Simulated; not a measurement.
```yaml
crystal:
  lattice:
    - [3.86904, 0.00000, 0.00000]
    - [0.00000, 5.46735, 0.00000]
    - [0.00000, 0.00000, 38.58128]
  atoms:
    - { symbol: Si, position: [0.00000, 0.98544, 0.00102] }
    - { symbol: Si, position: [0.50000, 0.23197, 0.99993] }
    - { symbol: Si, position: [0.50000, 0.46731, 0.05094] }
    - { symbol: Si, position: [0.00000, 0.71646, 0.04952] }
    - { symbol: Si, position: [0.00000, 0.96941, 0.09982] }
    - { symbol: Si, position: [0.50000, 0.21903, 0.10085] }
    - { symbol: Si, position: [0.50000, 0.46904, 0.15075] }
    - { symbol: Si, position: [0.00000, 0.71887, 0.15017] }
    - { symbol: Si, position: [0.00000, 0.96914, 0.20044] }
    - { symbol: Si, position: [0.50000, 0.21900, 0.20071] }
    - { symbol: Si, position: [0.50000, 0.46911, 0.25070] }
    - { symbol: Si, position: [0.00000, 0.71899, 0.25070] }
    - { symbol: Si, position: [0.00000, 0.96914, 0.30096] }
    - { symbol: Si, position: [0.50000, 0.21900, 0.30069] }
    - { symbol: Si, position: [0.50000, 0.46904, 0.35066] }
    - { symbol: Si, position: [0.00000, 0.71887, 0.35124] }
    - { symbol: Si, position: [0.00000, 0.96941, 0.40158] }
    - { symbol: Si, position: [0.50000, 0.21903, 0.40056] }
    - { symbol: Si, position: [0.50000, 0.46731, 0.45047] }
    - { symbol: Si, position: [0.00000, 0.71646, 0.45188] }
    - { symbol: Si, position: [0.00000, 0.98544, 0.50038] }
    - { symbol: Si, position: [0.50000, 0.23197, 0.50147] }
    - { symbol: Zn, position: [0.50000, 0.50748, 0.54892] }
    - { symbol: S, position: [0.00000, 0.77918, 0.55118] }
    - { symbol: Zn, position: [0.00000, 0.04352, 0.60125] }
    - { symbol: S, position: [0.50000, 0.28933, 0.60220] }
    - { symbol: Zn, position: [0.50000, 0.54030, 0.65161] }
    - { symbol: S, position: [0.00000, 0.78869, 0.65082] }
    - { symbol: Zn, position: [0.00000, 0.03953, 0.70081] }
    - { symbol: S, position: [0.50000, 0.28809, 0.70112] }
    - { symbol: Zn, position: [0.50000, 0.53977, 0.75070] }
    - { symbol: S, position: [0.00000, 0.78855, 0.75070] }
    - { symbol: Zn, position: [0.00000, 0.03953, 0.80059] }
    - { symbol: S, position: [0.50000, 0.28809, 0.80028] }
    - { symbol: Zn, position: [0.50000, 0.54030, 0.84979] }
    - { symbol: S, position: [0.00000, 0.78869, 0.85058] }
    - { symbol: Zn, position: [0.00000, 0.04352, 0.90015] }
    - { symbol: S, position: [0.50000, 0.28933, 0.89920] }
    - { symbol: Zn, position: [0.50000, 0.50748, 0.95248] }
    - { symbol: S, position: [0.00000, 0.77918, 0.95023] }
```

Levels used, each named beside its values: PBE (plane waves to 420 eV, PAW); HSE06 (plane waves to 420 eV, PAW). Geometries and values that name no level are of the first. Spin–orbit coupling is left out; PBE gaps are too small against experiment. Its k-point mesh 6×5×1, Fermi–Dirac width 0.01 eV. HSE06 ran on meshes of its own (5×4×5); its edges and gaps are taken over the mesh and over extra points off it, mostly where PBE has its edges.

Task: This cell holds two materials in layers. Name them, and give its gap and band alignment.

Result: A (110) superlattice of 11 layers of Si and 9 of ZnS (Si in the diamond structure, ZnS in zinc blende), in-plane lattice that of Si; the cell holds Si22Zn9S9. Offsets are the edge of ZnS less that of Si.
| Quantity | Result |
|---|---|
| strain of bulk ZnS held on this lattice, in plane and along the normal | +0.52 and +0.44 %, then -0.33 % |
| PBE gap of the superlattice over the mesh and listed points off it | 0.81 eV |
| valence offset, ZnS less Si (PBE) | -1.27 eV |
| conduction offset, ZnS less Si (PBE) | +0.09 eV |
| alignment (PBE) | type I (straddling) |
| valence offset, ZnS less Si (HSE06 edges on the PBE line-up) | -1.66 eV |
| conduction offset, ZnS less Si (HSE06 edges on the PBE line-up) | +0.35 eV |
| alignment (HSE06 edges on the PBE line-up) | type I (straddling) |
